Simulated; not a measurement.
Adsorption energy and surface dipole of Cl on the 1x1 (0001) surface of hcp Ru, one in a 3x3 cell, started at the site 'hollow Ru-Ru-Ru', worked from the runs' numbers; total energies count from the potentials' own zero.

The numbers are results of PBE (plane waves to 420 eV, PAW), not measurements.

Model: 37-atom slab, 6.3 Å thick at the start under the adsorbate (thin: gaps and levels are the slab's own), 4x4x1 mesh, Fermi-Dirac 0.1 eV, dipole correction, 18 atoms held, the rest relaxed; symmetry of the start imposed; no spin, no spin-orbit, no U, no dispersion correction. At the end it is bonded to 3 Ru. In PBE it is, or lies within 0.03 eV of, the lowest of the starts that converged.

```
quantity                                                             value
----------------------------------------------------------  --------------
slab with the adsorbate                                     -212695.491 eV
clean slab, same cell and mesh                              -211613.688 eV
reference, ½ Cl2(g)                                           -1079.444 eV
area of the cell                                                  57.72 Å²
change of the step from the bottom to the top vacuum level       -0.076 eV
```

### Question
What is the adsorption energy against this reference?

### Answer
E(slab + adsorbate) − E(slab) − E(reference) = -2.36 eV, so in this state the adsorbate is more stable than in the reference, at a coverage of 1.73 a nm².
